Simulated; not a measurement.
A junction of BP and AlN (zinc blende or diamond type) with the (110) plane, the lattice of BP, plain interfaces has a valence offset of -3.00 eV and a conduction offset of -0.74 eV (AlN less BP; cell of 7/7 layers).

Plane-wave PAW runs of the program at 420 eV without spin–orbit coupling: superlattices relaxed at PBE give the line-up of the potential, and HSE06 the edges of the strained bulks, on coarser meshes and at the points of PBE's edges. Conduction edges are the lowest valleys, and lattices are PBE's, which mostly lie over measured ones. Materials are held in the type named, stable or not, and perovskites are cubic and untilted by symmetry.

The pair is picked from cases where an offset moves by 0.05 eV or more; larger jumps than 0.2 eV per 1 % of strain, or 0.6 eV, are left out as doubtful line-ups.

### Question
How do they change on going to the lattice of SiC, all else kept?

### Answer
The valence offset moves by -0.60 eV to -3.60 eV, and the conduction offset moves by +0.47 eV to -0.27 eV.
